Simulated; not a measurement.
Step 2 of the relaxation of Si on the Al site (broken-bond start) in wurtzite AlN, charge +1: positions (Å) and forces (eV/Å). The numbers are results of PBE, PAW (plane waves to 420 eV), not measurements. 2×2×2 shifted k-points, no spin polarisation. The relaxation began from the geometry relaxed at the charge before, with small random moves. Other starts of this defect can end lower.

```
96
Lattice="9.3908 0.0000 0.0000 0.0000 10.8435 0.0000 0.0000 0.0000 10.0363" Properties=species:S:1:pos:R:3:forces:R:3 pbc="T T T"
Si    -0.0188     1.7875     5.0281    0.4908    0.5665   -0.3387
Al    -0.0173     3.5959     2.5006    0.3295    0.0903   -0.4156
Al     1.5569     0.8879     2.4842   -0.0360    0.2589   -0.0150
Al     1.5768     4.4975     5.0098    0.2043    0.3828   -0.0850
N     -0.0138     1.7897     1.9060    0.3913    0.2728   -0.0456
N     -0.0007     3.5634     4.4275   -0.2488   -1.4751    0.6547
N      1.4821     0.9289     4.4436   -0.4684    0.5601    0.1764
N      1.5614     4.5028     1.9033   -0.2918   -0.0863    0.1207
Al     0.0001     1.8011    10.0359   -0.0203    0.0319   -0.0614
Al     0.0059     3.6234     7.5037   -0.2224    0.0629    0.0453
Al     1.5688     0.8975     7.5205    0.4816   -0.2944   -0.0041
Al     1.5587     4.5076    10.0224    0.1190    0.0163    0.0137
N      0.0103     1.7724     6.8317   -0.3355    0.4585   -0.3935
N     -0.0015     3.5960     9.4090   -0.0186   -0.1035   -0.0230
N      1.5571     0.9021     9.4260   -0.0692    0.0216   -0.0669
N      1.5648     4.5091     6.9109   -0.0557   -0.1845   -0.0204
Al    -0.0003     7.2097     5.0061   -0.0513    0.1569    0.0120
Al    -0.0006     9.0252     2.4934   -0.0022    0.0016   -0.1725
Al     1.5592     6.3170     2.4930    0.0744   -0.0229   -0.0746
Al     1.5395     9.9349     5.0404    0.3386   -0.4922   -0.4806
N     -0.0035     7.2198     1.9047    0.0085    0.0390   -0.0216
N     -0.0008     9.0322     4.3948    0.0640   -0.0572    0.3067
N      1.5499     6.3133     4.4035    0.1479   -0.2396    0.1472
N      1.5635     9.9478     1.9069   -0.0305   -0.1919    0.0667
Al    -0.0016     7.2114    10.0284    0.0102    0.0510   -0.0104
Al    -0.0063     9.0124     7.5421    0.1111    0.0325   -0.0806
Al     1.5660     6.3096     7.5071   -0.0135    0.1996    0.1645
Al     1.5619     9.9314    10.0312    0.0946   -0.0097   -0.1041
N     -0.0040     7.2144     6.9236   -0.0053    0.0475   -0.0803
N      0.0006     9.0289     9.4501   -0.0694   -0.0319   -0.0800
N      1.5607     6.3108     9.4273   -0.0275   -0.0197   -0.0880
N      1.5582     9.9306     6.9152   -0.1107    0.1316    0.3437
Al     3.1458     1.8148     5.0273   -0.0893    0.0981   -0.3011
Al     3.1269     3.6103     2.4966    0.0686    0.0058   -0.1361
Al     4.6930     0.8898     2.4932    0.0234   -0.0171   -0.0425
Al     4.6991     4.5175     5.0007   -0.2762    0.1110    0.0447
N      3.1240     1.7962     1.9133   -0.0919   -0.0590    0.1031
N      3.1298     3.6070     4.4003   -0.0512   -0.1057    0.1915
N      4.6988     0.8970     4.4109   -0.1550   -0.1592   -0.0100
N      4.6901     4.5077     1.8907   -0.0039    0.0215    0.0980
Al     3.1298     1.8020    10.0371    0.0291    0.0157   -0.1808
Al     3.1354     3.6121     7.5158    0.0586    0.0192    0.0767
Al     4.6996     0.8931     7.5200   -0.1839    0.0496    0.0771
Al     4.6909     4.5155    10.0183   -0.0122    0.0236   -0.0258
N      3.1307     1.8081     6.9090   -0.1326   -0.1739    0.2650
N      3.1254     3.6043     9.4275   -0.0118   -0.0222    0.0053
N      4.6927     0.8940     9.4327   -0.0187    0.0764    0.0178
N      4.6941     4.5136     6.9123   -0.0102    0.0216    0.0418
Al     3.1291     7.2224     5.0014   -0.0720   -0.0824   -0.0416
Al     3.1274     9.0290     2.4927    0.0610   -0.0942   -0.0743
Al     4.6904     6.3189     2.4908    0.0078   -0.0224   -0.0879
Al     4.6900     9.9245     5.0086    0.0172    0.0443   -0.0120
N      3.1244     7.2182     1.8961   -0.0441    0.0916    0.0146
N      3.1334     9.0297     4.4019   -0.4567    0.3561    0.2349
N      4.6935     6.3207     4.4015   -0.0129    0.0179    0.0923
N      4.6901     9.9334     1.8948    0.0469   -0.0256    0.0698
Al     3.1231     7.2220    10.0133    0.0814   -0.0669    0.0792
Al     3.1300     9.0282     7.5107    0.0102   -0.0708    0.0717
Al     4.6920     6.3254     7.5069    0.0264   -0.0826    0.0676
Al     4.6927     9.9271    10.0194   -0.0209   -0.0096    0.0016
N      3.1271     7.2190     6.9156   -0.0600    0.0769   -0.0697
N      3.1235     9.0289     9.4228   -0.0385    0.0715    0.0297
N      4.6938     6.3204     9.4190   -0.0200    0.0087    0.0226
N      4.6945     9.9388     6.9224   -0.0395   -0.0662   -0.1073
Al     6.2418     1.7971     5.0233   -0.0045    0.5481   -0.1257
Al     6.2509     3.6101     2.4895   -0.0399    0.0616   -0.0047
Al     7.8368     0.9158     2.4674   -0.2772   -0.3508    0.1396
Al     7.7909     4.5209     5.0164   -0.0777   -0.1099   -0.0947
N      6.2644     1.7978     1.9153   -0.0440   -0.0155   -0.0322
N      6.2332     3.6147     4.4020    0.4877   -0.3442    0.0913
N      7.8983     0.9620     4.4481    0.3110   -0.0868   -0.0236
N      7.8313     4.4998     1.9047   -0.0657    0.0183    0.0141
Al     6.2516     1.8057    10.0290   -0.0002   -0.0689   -0.0234
Al     6.2588     3.6175     7.5160   -0.3211   -0.2318    0.1148
Al     7.8207     0.8732     7.5416   -0.4586    0.2475   -0.2764
Al     7.8250     4.5065    10.0174   -0.0751    0.0138    0.0386
N      6.2439     1.8021     6.9116    0.5376   -0.1171    0.2608
N      6.2565     3.6010     9.4307    0.0460    0.0877   -0.0265
N      7.8281     0.9007     9.4338    0.0785    0.0546   -0.0115
N      7.8026     4.5030     6.9193    0.5162    0.0415   -0.0745
Al     6.2574     7.2216     5.0031    0.0112   -0.0135   -0.0944
Al     6.2576     9.0265     2.4928   -0.1187   -0.0571   -0.1391
Al     7.8252     6.3147     2.4899   -0.0600    0.0188   -0.0413
Al     7.8543     9.9248     5.0023   -0.4942   -0.1966    0.2704
N      6.2597     7.2150     1.8994    0.0275    0.0960   -0.0082
N      6.2496     9.0323     4.3973    0.4965    0.3026    0.3126
N      7.8303     6.3083     4.4049   -0.0516    0.0029    0.0813
N      7.8213     9.9403     1.9137    0.0551    0.1278    0.0812
Al     6.2572     7.2252    10.0172   -0.0199   -0.0927    0.0646
Al     6.2602     9.0340     7.5035   -0.1800   -0.1824    0.2571
Al     7.8158     6.3215     7.5144    0.0384   -0.0172    0.1092
Al     7.8198     9.9309    10.0319   -0.0072   -0.0859   -0.0209
N      6.2594     7.2253     6.9131    0.0134    0.0315   -0.0326
N      6.2599     9.0299     9.4247    0.0391    0.0490   -0.0101
N      7.8252     6.3129     9.4325   -0.0321   -0.0109   -0.0976
N      7.8229     9.9311     6.9477    0.2518    0.0551   -0.6043
```

The cell's energy here lies 0.23 eV above the relaxed end, reached after 5 steps.
